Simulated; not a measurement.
The starting structures come from a database of crystals and need not be the phases stable at ambient conditions.

Inside the gap of an insulator the Bloch states are evanescent, with a wavenumber k + iκ along the transport direction.

Consider the following.

```
BaSe
1.0
    4.71445     0.00000     0.00000
    0.00000     6.66724     0.00000
    2.35723     3.33362     2.35723
Ba Se
1 1
Direct
  0.00000   0.00000   0.00000
  0.00000   0.50000   0.00000
```

The cell is taken as given.

Transport runs along the normal of the first two printed cell vectors, the (110) plane of the conventional cell.

No gap correction and no spin-orbit coupling; mid-gap is the computed energy nearest the middle.

### Question
Give the band gap and the smallest decay constant κ at mid-gap that r2SCAN yields.

### Answer
Gap 2.40 eV on a 12×12×12 mesh; κ = 0.226 1/Å, at the zone centre.
